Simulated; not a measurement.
**Response to strain in KTaO3**

Base system: KTaO3 in the cubic perovskite structure (space group Pm-3m, No. 221; a = 3.990 Å). Axes: x, y, z lie along the cube axes.

Strains are applied to the cell, with all strain components not listed held at zero. Symmetry keeps every atom on an inversion centre, so the cells stay non-polar: no off-centre displacement of Ta could develop.

Method: r2SCAN, PAW, cutoff 500 eV, spin-orbit coupling left out.

Candidates:
(a) tensor shear ε_yz = +2.79 %
(b) uniaxial strain ε_zz = +5.55 %
(c) strain tensor (xx, yy, zz, yz, xz, xy) = (+0.81, −1.21, −0.21, −1.24, +0.22, +0.16) %

Base values:

| Quantity | Result |
|---|---|
| Band gap | 2.63 eV |

Question: Order them by band gap, highest first.

Answer: (c) strain tensor (xx, yy, zz, yz, xz, xy) = (+0.81, −1.21, −0.21, −1.24, +0.22, +0.16) % (2.57 eV), (a) tensor shear ε_yz = +2.79 % (2.49 eV), (b) uniaxial strain ε_zz = +5.55 % (2.41 eV)

With Ta present, leaving out spin-orbit coupling can change the band edges. Gaps are read on the SCF mesh and a high-symmetry path. Whether these cells are dynamically stable was not tested.
